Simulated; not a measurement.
## A computed series for Ce: thickness series

Base system: Ce in the fcc (Cu type) structure (space group Fm-3m, No. 225; a = 4.6639 Å). Axes: x, y, z lie along the cube axes.

Free-standing slabs (1 atom(s) a layer) normal to [111] with 15 Å of vacuum; in-plane cell held at bulk.

The values are results of DFT with r2SCAN, PAW potentials and a 500 eV plane-wave cutoff, scalar-relativistic without spin-orbit coupling, not measurements.

Notes on the quantities. excess energy per area of both faces: slab less bulk energy over the cell's area: twice a surface energy; uncertain by up to 0.1 J/m²; layer's space group: with vacuum.

```csv
change,thickness between the outermost nuclei,excess energy per area of both faces,shortest interatomic distance,layer's space group
base,–,–,3.298 Å,–
1 layer,–,–,3.298 Å,P6/mmm (No. 191)
2 layers,2.78 Å,2.42 J/m²,3.298 Å,P-3m1 (No. 164)
3 layers,5.41 Å,2.49 J/m²,3.298 Å,P-3m1 (No. 164)
4 layers,8.07 Å,2.4 J/m²,3.263 Å,P-3m1 (No. 164)
5 layers,10.79 Å,2.4 J/m²,3.289 Å,P-3m1 (No. 164)
6 layers,13.48 Å,2.4 J/m²,3.286 Å,P-3m1 (No. 164)
7 layers,16.19 Å,2.4 J/m²,3.291 Å,P-3m1 (No. 164)
```

The 4f electrons are in the valence with no U and their state was not checked, so volumes and moments can be off. Slab and bulk use different k-meshes, which limits the precision of the excess energy. No phonon test of stability was made. Starting moments died away, wholly or in part, for the base; another magnetic solution may exist. The final runs are not spin-polarised.
